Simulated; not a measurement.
The reference is MgTe in the wurtzite structure (space group P6_3mc, No. 186; a = 4.561 Å, c = 7.412 Å). Axes: x lies along a and z along c of the hexagonal cell.

Structures relaxed with PBEsol/PAW, no SOC.

Base:

Simulated powder pattern, Mo Kα, λ = 0.71073 Å (kinematic, ideal powder, no thermal factors, no anomalous dispersion; the 10 strongest lines at most, above 2 %, up to 2θ = 40°):

```csv
2θ (°),I/Imax (%),hkl
10.32,45,(100)
11.01,37,(002)
11.70,100,(101)
15.11,25,(102)
17.93,44,(110)
19.53,48,(103)
21.08,41,(112)
21.46,21,(201)
26.63,19,(203)
32.29,21,(213)
```

The change: biaxial strain +1.20 %, plane normal [001], relaxed out of plane (Cartesian); in-plane vectors clamped, the third vector and the atoms free.

After the change:

Simulated powder pattern, Mo Kα, λ = 0.71073 Å (kinematic, ideal powder, no thermal factors, no anomalous dispersion; the 10 strongest lines at most, above 2 %, up to 2θ = 40°):

```tsv
2θ (°)	I/Imax (%)	hkl
10.20	46	(100)
11.13	36	(002)
11.62	100	(101)
15.12	25	(102)
17.71	45	(110)
19.63	46	(103)
20.97	42	(112)
21.24	21	(201)
27.79	19	(211)
32.11	21	(213)
```

The indices refer to the base's conventional cell; one index is shown for lines that coincide.

No phonon test of stability was made.
